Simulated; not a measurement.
Base system: Al in the fcc (Cu type) structure (space group Fm-3m, No. 225; a = 4.041 Å; relaxed with 0.1 eV smearing). Axes: x, y, z lie along the cube axes.

Computed with PBE/PAW, scalar-relativistic without spin-orbit coupling.

The change: tensile biaxial strain of 0.42 % in the plane normal to [111], as in epitaxy on a mismatched substrate; the out-of-plane cell vector and the atoms relax.

Task: How does this affect the in-plane stress, out-of-plane strain and energy relative to the base?

Result: The mean in-plane stress (compression positive) comes out as -0.5 GPa; the out-of-plane strain is -0.43 %; the energy is nearly the same.

No phonon test of stability was made.
